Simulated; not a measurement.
# By hand: energy change on adding N to slab B from N2 (gas)

Subject: the energy change on adding N to slab B from N2 (gas). Reaction: cell B + 1/2 N2 (gas) → cell A. The sign is products less reactants.

A: a slab of Ru (hcp, P6₃/mmc) cut along (0001), 17 atoms, hexagonal cell of 5.44 Å (25.7 Å²), symmetry P3m1, 7.4 Å thick under 16 Å of vacuum, in-plane vectors held at the crystal's; planes from bottom to top: Ru4 × 4 | N, its two faces unlike (dipole correction applied); added, foreign or displaced atoms, above the top plane: N bound to 3 Ru at 1.93 Å; against B it holds N more, on a cell with four atoms a plane. Spin state of A with PBE: run without spin.

B: a slab of Ru (hcp, P6₃/mmc) cut along (0001), 16 atoms, hexagonal cell of 5.44 Å (25.7 Å²), symmetry P-3m1, 6.3 Å thick under 16 Å of vacuum, in-plane vectors held at the crystal's; planes from bottom to top: Ru4 × 4; all atoms within 0.5 Å of the crystal's sites, so no reconstruction; spin state with PBE: run without spin.

Method: PAW, neutral cells at 0 K with nuclei at rest, on structures from PBE. The program runs with its default PAW set. Other levels take these structures. The lattices are those relaxed with PBE, so at other levels the solids can be strained, which adds to the spread. A dispersion term (D3(BJ), or D4 for r2SCAN) was computed beside these levels and is taken off wherever the name lacks it. No Hubbard U is applied. Cell A has symmetry P3m1 and got no random move, so less symmetric positions, which may lie lower, weren't tried.

Total energies of the cells in eV, at zero smearing width. They compare only within one column; the weights balance every element.

| cell | atoms | weight | PBE | PBEsol |
|---|---|---|---|---|
| A: Ru(0001) slab with N | 17 | +1 | -94435.48265 | -93433.82066 |
| B: Ru(0001) slab | 16 | −1 | -94050.52241 | -93054.02134 |
| N2 (gas) | 2 | −1/2 | -768.02626 | -756.94351 |

PBE: (-94435.48265) − (-94050.52241) − 1/2 × (-768.02626) = -0.947 eV.

PBEsol: (-93433.82066) − (-93054.02134) − 1/2 × (-756.94351) = -1.328 eV.

What follows from the PBE value: Per mole of the reaction as written, -0.947 eV × 96.485 = -91.4 kJ.
